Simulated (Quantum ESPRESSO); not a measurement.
# Input and output of a self-consistent single point for GeO2 (P3_221, 9 atoms in the cell) (Quantum ESPRESSO)

Method of the run: PBE, GBRV 1.5 ultrasoft (PBE) pseudopotentials (plane waves; Quantum ESPRESSO 7.5).

Input as run:

```fortran
&CONTROL
 calculation = 'scf',
 outdir = './out',
 pseudo_dir = './',
 verbosity = 'high',
 tprnfor = .true.,
 tstress = .true.,
/
&SYSTEM
 ibrav = 4,
 celldm(1) = 9.41890882,
 celldm(3) = 1.1395752705,
 nat = 9,
 ntyp = 2,
 ecutwfc = 50,
 ecutrho = 250,
 occupations = 'smearing',
 smearing = 'gauss',
 degauss = 0.000734986,
/
&ELECTRONS
 conv_thr = 1.0d-10,
 mixing_beta = 0.7,
/
ATOMIC_SPECIES
Ge    72.6300  ge_pbe_v1.4.uspp.F.UPF
O     15.9990  o_pbe_v1.2.uspp.F.UPF
ATOMIC_POSITIONS {crystal}
Ge    0.55154000    0.55154000    0.50000000
Ge    0.44846000    0.00000000    0.16666667
Ge    0.00000000    0.44846000    0.83333333
O     0.30593000    0.39511000    0.74468000
O     0.60489000    0.91082000    0.41134667
O     0.08918000    0.69407000    0.07801333
O     0.39511000    0.30593000    0.25532000
O     0.91082000    0.60489000    0.58865333
O     0.69407000    0.08918000    0.92198667
K_POINTS {automatic}
5 5 4  0 0 0
```

The program printed (abridged):

```
     G-vector sticks info
     --------------------
     sticks:   dense  smooth     PW     G-vecs:    dense   smooth      PW
     Sum        1531    1237    349                54997    39349    6061

     bravais-lattice index     =            4
     lattice parameter (alat)  =       9.4189  a.u.
     unit-cell volume          =     824.6609 (a.u.)^3
     number of atoms/cell      =            9
     number of atomic types    =            2
     number of electrons       =        78.00
     number of Kohn-Sham states=           47
     kinetic-energy cutoff     =      50.0000  Ry
     charge density cutoff     =     250.0000  Ry
     scf convergence threshold =      1.0E-10
     mixing beta               =       0.7000
     number of iterations used =            8  plain     mixing
     Exchange-correlation= SLA  PW   PBE  PBE
                           (   1   4   3   4   0   0   0)

     crystal axes: (cart. coord. in units of alat)
               a(1) = (   1.000000   0.000000   0.000000 )
               a(2) = (  -0.500000   0.866025   0.000000 )
               a(3) = (   0.000000   0.000000   1.139575 )

     reciprocal axes: (cart. coord. in units 2 pi/alat)
               b(1) = (  1.000000  0.577350 -0.000000 )
               b(2) = (  0.000000  1.154701  0.000000 )
               b(3) = (  0.000000 -0.000000  0.877520 )

     ./ge_pbe_v1.4.uspp.F.UPF
     Pseudo is Ultrasoft + core correction, Zval = 14.0
     Using radial grid of  873 points,  6 beta functions with:
     Q(r) pseudized with  8 coefficients,  rinner =    1.400   1.400   1.400
                                                       1.400   1.400

     ./o_pbe_v1.2.uspp.F.UPF
     Pseudo is Ultrasoft + core correction, Zval =  6.0
     Using radial grid of  737 points,  5 beta functions with:
     Q(r) pseudized with  8 coefficients,  rinner =    0.900   0.900   0.900
                                                       0.900   0.900

   [... lines left out ...]
         2        Ge     tau(   2) = (  0.4484600  0.0000000  0.1666667  )
         3        Ge     tau(   3) = (  0.0000000  0.4484600  0.8333333  )
         4        O      tau(   4) = (  0.3059300  0.3951100  0.7446800  )
         5        O      tau(   5) = (  0.6048900  0.9108200  0.4113467  )
         6        O      tau(   6) = (  0.0891800  0.6940700  0.0780133  )
         7        O      tau(   7) = (  0.3951100  0.3059300  0.2553200  )
         8        O      tau(   8) = (  0.9108200  0.6048900  0.5886533  )
         9        O      tau(   9) = (  0.6940700  0.0891800  0.9219867  )

     number of k points=    17  Gaussian smearing, width (Ry)=  0.0007
                       cart. coord. in units 2pi/alat
        k(    1) = (   0.0000000   0.0000000   0.0000000), wk =   0.0200000
        k(    2) = (   0.0000000   0.0000000   0.2193800), wk =   0.0400000
        k(    3) = (   0.0000000   0.0000000  -0.4387600), wk =   0.0200000
   [... 14 lines left out ...]

     Dense  grid:    54997 G-vectors     FFT dimensions: (  48,  48,  60)

     Smooth grid:    39349 G-vectors     FFT dimensions: (  45,  45,  54)

     Initial potential from superposition of free atoms

     starting charge      77.9974, renormalised to      78.0000
     Self-consistent Calculation

     iteration #  1     ecut=    50.00 Ry     beta= 0.70
     Davidson diagonalization with overlap

---- Real-time Memory Report at c_bands before calling an iterative solver
           219 MiB given to the printing process from OS
           109 MiB allocation reported by mallinfo(arena+hblkhd)
------------------
     ethr =  1.00E-02,  avg # of iterations =  3.2

     total energy              =    -833.84926259 Ry
     estimated scf accuracy    <       2.37875432 Ry

     iteration #  2     ecut=    50.00 Ry     beta= 0.70
     Davidson diagonalization with overlap

---- Real-time Memory Report at c_bands before calling an iterative solver
           303 MiB given to the printing process from OS
           128 MiB allocation reported by mallinfo(arena+hblkhd)
------------------
     ethr =  3.05E-03,  avg # of iterations =  3.0

     total energy              =    -834.49951036 Ry
     estimated scf accuracy    <       2.31654927 Ry

     iteration #  3     ecut=    50.00 Ry     beta= 0.70
   [... lines left out ...]
------------------
     ethr =  2.97E-03,  avg # of iterations =  2.0

     total energy              =    -834.92198900 Ry
     estimated scf accuracy    <       0.01015015 Ry

   [... 6 blocks of this kind left out ...]

     iteration # 10     ecut=    50.00 Ry     beta= 0.70
     Davidson diagonalization with overlap

---- Real-time Memory Report at c_bands before calling an iterative solver
           314 MiB given to the printing process from OS
           141 MiB allocation reported by mallinfo(arena+hblkhd)
------------------
     ethr =  6.15E-13,  avg # of iterations =  5.9

     total energy              =    -834.92685864 Ry
     estimated scf accuracy    <          9.8E-10 Ry

     iteration # 11     ecut=    50.00 Ry     beta= 0.70
     Davidson diagonalization with overlap

---- Real-time Memory Report at c_bands before calling an iterative solver
           316 MiB given to the printing process from OS
           142 MiB allocation reported by mallinfo(arena+hblkhd)
------------------
     ethr =  6.15E-13,  avg # of iterations =  2.1
     End of self-consistent calculation

          k = 0.0000 0.0000 0.0000 (  4933 PWs)   bands (ev):

   -19.4102 -19.4055 -19.4055 -19.3197 -19.3197 -19.1305 -19.1305 -19.1170
   -19.0996 -19.0082 -18.9998 -18.9998 -18.9781 -18.9781 -18.9563 -15.0351
   -13.2614 -13.2614 -12.4424 -12.4424 -12.2701  -4.2144  -4.2144  -1.1173
    -0.6968  -0.5659  -0.5659   1.5311   1.5311   1.5673   1.7837   2.4898
     2.6429   2.6429   3.3275   3.3275   3.3622   3.6540   3.6540   7.2189
    11.3253  11.3253  12.7868  12.7868  14.1936  14.2654  14.2654

     occupation numbers
     1.0000   1.0000   1.0000   1.0000   1.0000   1.0000   1.0000   1.0000
     1.0000   1.0000   1.0000   1.0000   1.0000   1.0000   1.0000   1.0000
     1.0000   1.0000   1.0000   1.0000   1.0000   1.0000   1.0000   1.0000
     1.0000   1.0000   1.0000   1.0000   1.0000   1.0000   1.0000   1.0000
     1.0000   1.0000   1.0000   1.0000   1.0000   1.0000   1.0000   0.0000
     0.0000   0.0000   0.0000   0.0000   0.0000   0.0000   0.0000

          k = 0.0000 0.0000 0.2194 (  4956 PWs)   bands (ev):

   -19.4089 -19.4075 -19.4046 -19.3598 -19.2608 -19.1398 -19.1328 -19.1238
   -19.1033 -19.0115 -19.0054 -18.9901 -18.9814 -18.9716 -18.9590 -14.8888
   -13.8920 -12.7636 -12.4335 -12.4187 -12.2970  -4.9823  -3.1493  -1.3770
    -0.7356  -0.7202  -0.3237   1.2317   1.3549   1.8028   2.2449   2.5642
     2.5888   2.6750   2.9489   3.1934   3.3240   3.5549   3.6277   7.8689
    10.3814  12.0272  12.2686  13.4233  13.5420  13.7440  14.4085

     occupation numbers
     1.0000   1.0000   1.0000   1.0000   1.0000   1.0000   1.0000   1.0000
     1.0000   1.0000   1.0000   1.0000   1.0000   1.0000   1.0000   1.0000
     1.0000   1.0000   1.0000   1.0000   1.0000   1.0000   1.0000   1.0000
     1.0000   1.0000   1.0000   1.0000   1.0000   1.0000   1.0000   1.0000
     1.0000   1.0000   1.0000   1.0000   1.0000   1.0000   1.0000   0.0000
     0.0000   0.0000   0.0000   0.0000   0.0000   0.0000   0.0000

   [... 15 blocks of this kind left out ...]

     the Fermi energy is     6.1105 ev

!    total energy              =    -834.92685864 Ry
   [... lines left out ...]
     one-electron contribution =    -564.30366450 Ry
     hartree contribution      =     340.40832876 Ry
     xc contribution           =    -219.49099254 Ry
     ewald contribution        =    -391.54053037 Ry

     convergence has been achieved in  11 iterations

     Forces acting on atoms (cartesian axes, Ry/au):

     atom    1 type  1   force =    -0.00155191   -0.00268799   -0.00000000
     atom    2 type  1   force =     0.00310382    0.00000000    0.00000000
     atom    3 type  1   force =    -0.00155191    0.00268799    0.00000000
     atom    4 type  2   force =     0.00619679   -0.00855853    0.00750532
     atom    5 type  2   force =     0.00431351    0.00964585    0.00750532
     atom    6 type  2   force =    -0.01051030   -0.00108732    0.00750532
     atom    7 type  2   force =    -0.01051030    0.00108732   -0.00750532
     atom    8 type  2   force =     0.00619679    0.00855853   -0.00750532
     atom    9 type  2   force =     0.00431351   -0.00964585   -0.00750532

     Total force =     0.032199     Total SCF correction =     0.000005

          total   stress  (Ry/bohr**3)                   (kbar)     P=       50.54
   0.00033373  -0.00000000   0.00000000           49.09       -0.00        0.00
  -0.00000000   0.00033373   0.00000000           -0.00       49.09        0.00
   0.00000000   0.00000000   0.00036332            0.00        0.00       53.45

   JOB DONE.
```

The run converged in 11 iterations.

The starting cell comes from a database of computed structures (which also holds hypothetical and non-ambient phases and stackings), without a prior relaxation at this level. Its lattice was rescaled by a random factor within 2.5 % of one. With a pressure of about 5 GPa the cell is away from its equilibrium volume at this level.

Cost on one core of a shared machine: roughly 80 s.
